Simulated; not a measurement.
## AlSiCN (P3m1, No. 156; start mp-1227998)

The numbers are results of PBE0 form with 10 % exact exchange (plane waves, PAW), not measurements.

Run with plane-wave cutoff 460 eV, 9×9×6 k mesh (along the axes of the cell as run), Fermi–Dirac smearing 0.01 eV, scalar-relativistic PAW data made under PBE.

Cell (relaxed with PBEsol):

AlCNSi has the trigonal space group P3m1 (No. 156), Pearson symbol hP4. Lattice parameters: a = 3.0941 Å, b = 3.0941 Å, c = 5.0268 Å, α = 90.00°, β = 90.00°, γ = 120.00°. Al on 1b has 3 N at 1.902 Å and 1 C at 2.004 Å (tetrahedral). Si on 1c has 1 N at 1.811 Å and 3 C at 1.872 Å (tetrahedral). C on 1b sees 3 Si at 1.872 Å and 1 Al at 2.004 Å (tetrahedral). N on 1c sees 1 Si at 1.811 Å and 3 Al at 1.902 Å (tetrahedral). (Neighbours: up to the widest gap in distance over summed covalent radii, below 1.35, at either atom; cation-cation and far metal-metal contacts left out.)

- band gap = 4.11 eV (on the SCF k mesh)

Note: cell and atoms aren't relaxed at this level (pressure 1.3 GPa).

Static lattice: no zero-point or thermal effects.

A start named mp-… is a Materials Project structure, which can be a computed phase never made.

The program is a quantum-chemistry and plane-wave code.
